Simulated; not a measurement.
Start of a relaxation of (AlN)9/(TiN)11 rock salt (001) superlattice on AlN (AlN held in this type, which need not be the stable form):

```yaml
crystal:
  lattice:
    - [2.87831, 0.00000, 0.00000]
    - [0.00000, 2.87831, 0.00000]
    - [0.00000, 0.00000, 42.38844]
  atoms:
    - { symbol: Al, position: [0.00000, 0.00000, 0.00000] }
    - { symbol: N, position: [0.50000, 0.50000, 0.00000] }
    - { symbol: Al, position: [0.50000, 0.50000, 0.04801] }
    - { symbol: N, position: [0.00000, 0.00000, 0.04801] }
    - { symbol: Al, position: [0.00000, 0.00000, 0.09603] }
    - { symbol: N, position: [0.50000, 0.50000, 0.09603] }
    - { symbol: Al, position: [0.50000, 0.50000, 0.14404] }
    - { symbol: N, position: [0.00000, 0.00000, 0.14404] }
    - { symbol: Al, position: [0.00000, 0.00000, 0.19206] }
    - { symbol: N, position: [0.50000, 0.50000, 0.19206] }
    - { symbol: Al, position: [0.50000, 0.50000, 0.24007] }
    - { symbol: N, position: [0.00000, 0.00000, 0.24007] }
    - { symbol: Al, position: [0.00000, 0.00000, 0.28809] }
    - { symbol: N, position: [0.50000, 0.50000, 0.28809] }
    - { symbol: Al, position: [0.50000, 0.50000, 0.33610] }
    - { symbol: N, position: [0.00000, 0.00000, 0.33610] }
    - { symbol: Al, position: [0.00000, 0.00000, 0.38412] }
    - { symbol: N, position: [0.50000, 0.50000, 0.38412] }
    - { symbol: Ti, position: [0.50000, 0.50000, 0.43394] }
    - { symbol: N, position: [0.00000, 0.00000, 0.43394] }
    - { symbol: Ti, position: [0.00000, 0.00000, 0.48556] }
    - { symbol: N, position: [0.50000, 0.50000, 0.48556] }
    - { symbol: Ti, position: [0.50000, 0.50000, 0.53718] }
    - { symbol: N, position: [0.00000, 0.00000, 0.53718] }
    - { symbol: Ti, position: [0.00000, 0.00000, 0.58881] }
    - { symbol: N, position: [0.50000, 0.50000, 0.58881] }
    - { symbol: Ti, position: [0.50000, 0.50000, 0.64043] }
    - { symbol: N, position: [0.00000, 0.00000, 0.64043] }
    - { symbol: Ti, position: [0.00000, 0.00000, 0.69206] }
    - { symbol: N, position: [0.50000, 0.50000, 0.69206] }
    - { symbol: Ti, position: [0.50000, 0.50000, 0.74368] }
    - { symbol: N, position: [0.00000, 0.00000, 0.74368] }
    - { symbol: Ti, position: [0.00000, 0.00000, 0.79531] }
    - { symbol: N, position: [0.50000, 0.50000, 0.79531] }
    - { symbol: Ti, position: [0.50000, 0.50000, 0.84693] }
    - { symbol: N, position: [0.00000, 0.00000, 0.84693] }
    - { symbol: Ti, position: [0.00000, 0.00000, 0.89856] }
    - { symbol: N, position: [0.50000, 0.50000, 0.89856] }
    - { symbol: Ti, position: [0.50000, 0.50000, 0.95018] }
    - { symbol: N, position: [0.00000, 0.00000, 0.95018] }
```

Calculation: PBE (plane waves to 420 eV, PAW). No spin–orbit coupling; the runs are not spin-polarised. Its k-point mesh 13×13×1, Fermi–Dirac width 0.05 eV.

Held fixed: cell quantities a, b, angles; free forces relaxed under 0.02 eV/Å.

Task: What does it relax into, and how much energy is released?

Result: The energy falls by 0.303 eV, and the end has space group P4/mmm, which the start had and the run cannot lower.

```yaml
crystal:
  lattice:
    - [2.87831, 0.00000, 0.00000]
    - [0.00000, 2.87831, 0.00000]
    - [0.00000, 0.00000, 42.26580]
  atoms:
    - { symbol: Al, position: [0.00000, 0.00000, 0.99930] }
    - { symbol: N, position: [0.50000, 0.50000, 0.99939] }
    - { symbol: Al, position: [0.50000, 0.50000, 0.04758] }
    - { symbol: N, position: [0.00000, 0.00000, 0.04758] }
    - { symbol: Al, position: [0.00000, 0.00000, 0.09575] }
    - { symbol: N, position: [0.50000, 0.50000, 0.09574] }
    - { symbol: Al, position: [0.50000, 0.50000, 0.14390] }
    - { symbol: N, position: [0.00000, 0.00000, 0.14390] }
    - { symbol: Al, position: [0.00000, 0.00000, 0.19206] }
    - { symbol: N, position: [0.50000, 0.50000, 0.19206] }
    - { symbol: Al, position: [0.50000, 0.50000, 0.24021] }
    - { symbol: N, position: [0.00000, 0.00000, 0.24021] }
    - { symbol: Al, position: [0.00000, 0.00000, 0.28837] }
    - { symbol: N, position: [0.50000, 0.50000, 0.28837] }
    - { symbol: Al, position: [0.50000, 0.50000, 0.33654] }
    - { symbol: N, position: [0.00000, 0.00000, 0.33653] }
    - { symbol: Al, position: [0.00000, 0.00000, 0.38482] }
    - { symbol: N, position: [0.50000, 0.50000, 0.38473] }
    - { symbol: Ti, position: [0.50000, 0.50000, 0.43760] }
    - { symbol: N, position: [0.00000, 0.00000, 0.43402] }
    - { symbol: Ti, position: [0.00000, 0.00000, 0.48641] }
    - { symbol: N, position: [0.50000, 0.50000, 0.48780] }
    - { symbol: Ti, position: [0.50000, 0.50000, 0.53842] }
    - { symbol: N, position: [0.00000, 0.00000, 0.53830] }
    - { symbol: Ti, position: [0.00000, 0.00000, 0.58979] }
    - { symbol: N, position: [0.50000, 0.50000, 0.58953] }
    - { symbol: Ti, position: [0.50000, 0.50000, 0.64058] }
    - { symbol: N, position: [0.00000, 0.00000, 0.64096] }
    - { symbol: Ti, position: [0.00000, 0.00000, 0.69206] }
    - { symbol: N, position: [0.50000, 0.50000, 0.69206] }
    - { symbol: Ti, position: [0.50000, 0.50000, 0.74353] }
    - { symbol: N, position: [0.00000, 0.00000, 0.74316] }
    - { symbol: Ti, position: [0.00000, 0.00000, 0.79433] }
    - { symbol: N, position: [0.50000, 0.50000, 0.79459] }
    - { symbol: Ti, position: [0.50000, 0.50000, 0.84569] }
    - { symbol: N, position: [0.00000, 0.00000, 0.84582] }
    - { symbol: Ti, position: [0.00000, 0.00000, 0.89771] }
    - { symbol: N, position: [0.50000, 0.50000, 0.89632] }
    - { symbol: Ti, position: [0.50000, 0.50000, 0.94652] }
    - { symbol: N, position: [0.00000, 0.00000, 0.95010] }
```
